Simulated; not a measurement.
# Parameter sweep on NiAl (P1, 2 atoms in the cell)

```
NiAl
1.0
    2.89000     0.00000     0.00000
    0.00000     2.89000     0.00000
    0.00000     0.00000     2.89000
Al Ni
1 1
Direct
  0.50041   0.49980   0.50213
  0.99959   0.00020   0.99787
```

Base run A: PBE, PAW files, self-consistent single point.

Its settings: kpoints.mp_grid.grid = 11 11 11; hamiltonian.xc = pbe; hamiltonian.pseudopotentials = {kind: paw} (an earlier, softer set of the program's PAW files); scf.occupations.method = cold; scf.occupations.width = 0.1 eV.

The starting cell has typed, rounded lattice constants, without a prior relaxation at this level. Its atoms were displaced at random from the sites of space group no. 221. Spin polarisation is off. The program's pressure includes its estimate of the finite-basis (Pulay) stress.

Total energies depend on the potentials, the functional and any Hubbard or dispersion term, so they are compared only between runs that share all of them.

Runs:
- B: hamiltonian.xc: pbe → lda [LDA (PW92)]
- C: hamiltonian.xc: pbe → pbesol [PBEsol]
- D: hamiltonian.xc: pbe → rpbe [RPBE]
- E: hamiltonian.xc: pbe → revpbe [revPBE]
- F: hamiltonian.xc: pbe → blyp [BLYP]
- G: hamiltonian.xc: pbe → r2scan [r2SCAN]

| run | pressure (GPa) | largest force (eV/Å) |
|---|---|---|
| A | 0.69 | 0.072 |
| B | -9.65 | 0.063 |
| C | -4.52 | 0.070 |
| D | [?] | 0.076 |
| E | [?] | 0.075 |
| F | 5.34 | 0.063 |
| G | [?] | 0.073 |

Problem. Complete the blanks.

Solution. 
- D, pressure (GPa): 4.49
- E, pressure (GPa): 3.52
- G, pressure (GPa): -4.37

Keys are those of the program.
